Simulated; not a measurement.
## A computed series for SiC: response to strain

Take SiC in the zinc blende structure (space group F-43m, No. 216; a = 4.356 Å) as the base.

Strains are applied to the cell and any free atomic positions relax.

The values are results of r2SCAN, no spin-orbit coupling, not measurements.

Candidates:
(a) isotropic strain +2.50 %
(b) isotropic strain +1.50 %
(c) isotropic strain +3.00 %
(d) isotropic strain +2.00 %

Notes on the quantities. energy relative to the base: free energy F.

**Question.** Order them by energy relative to the base, highest first.

**Answer.** (c) isotropic strain +3.00 % (+54 meV/atom), (a) isotropic strain +2.50 % (+38 meV/atom), (d) isotropic strain +2.00 % (+25 meV/atom), (b) isotropic strain +1.50 % (+14 meV/atom)

Whether these cells are dynamically stable was not tested.
